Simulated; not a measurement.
The reference is KCl in the rock salt structure (space group Fm-3m, No. 225; a = 6.381 Å). Axes: x, y, z lie along the cube axes.

Computed with PBE (plane waves to 420 eV, PAW, no spin-orbit coupling).

Free-standing slabs (2 atom(s) a layer) normal to the z axis with 15 Å of vacuum; in-plane cell held at bulk.

One change was made to it. Results:

| quantity | base | after |
|---|---|---|
| band gap | 5.05 eV | 4.93 eV |
| gap character | – | direct at Γ |
| shortest interatomic distance | 3.191 Å | 3.152 Å |

**Question.** Name the change that was made.
A. 2 layers
B. 3 layers
C. 6 layers
D. 1 layer

**Answer.** C, 6 layers. For comparison, the band gap in the other runs: 3 layers gives 4.89 eV; 2 layers gives 4.89 eV; 1 layer gives 4.61 eV.

No phonon test of stability was made. k-point labels follow each cell's own Brillouin zone.

The program is a quantum-chemistry and plane-wave code.
